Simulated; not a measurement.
# Zr2Cu (I4/mmm, No. 139)

Computed with PBE (PAW).

Settings: plane-wave cutoff 500 eV, no spin polarisation, scalar-relativistic PAW data made under PBE.

Cell (relaxed at this level):

```cif
data_CuZr2
_chemical_formula_sum 'Zr2 Cu1'
_space_group_name_H-M_alt 'P 1'
_space_group_IT_number 1
_cell_length_a 6.05458
_cell_length_b 6.05458
_cell_length_c 6.05458
_cell_angle_alpha 149.055
_cell_angle_beta 149.055
_cell_angle_gamma 44.330
loop_
_space_group_symop_operation_xyz
  'x, y, z'
loop_
_atom_site_label
_atom_site_type_symbol
_atom_site_fract_x
_atom_site_fract_y
_atom_site_fract_z
_atom_site_occupancy
Zr1 Zr 0.34591 0.34591 0.00000 1
Zr2 Zr 0.65409 0.65409 0.00000 1
Cu1 Cu 0.00000 0.00000 0.00000 1
```

```json
{
  "equilibrium_volume_per_atom": "19.50 Å³/atom",
  "equilibrium_lattice_constant_a": "3.230 Å",
  "c axis length": "11.214 Å"
}
```

Static lattice: no zero-point or thermal effects.
